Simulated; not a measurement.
System: cubic perovskite CsHgCl3. Method: PBE-D3(BJ) (PAW).

Numerical settings: plane-wave cutoff 520 eV, scalar-relativistic PAW data made under PBE.

Computed at the level's own relaxed cell.

Give the computed equilibrium volume per atom and lattice constant a.


* **equilibrium volume per atom**: 30.30 Å³/atom
* **lattice constant a**: 5.331 Å

Measured, for comparison: equilibrium volume per atom 31.67 Å³/atom (temperature not stated, not corrected to a static lattice; as tabulated in Moreira and Dias (2007), arXiv:cond-mat/0703451). Computed (rounded) less measured: equilibrium volume per atom -4.3 %.

Note: the relaxation could not lower the start's symmetry, so the cell can be a saddle point above a distorted one; the volume lies 6 % below that of the published cell.

Spin–orbit coupling is not included; it can shift volumes and moduli of such heavy elements.

The computed numbers hold no vibrational or temperature effects.

It cost very roughly 4 core-minutes of CPU time.
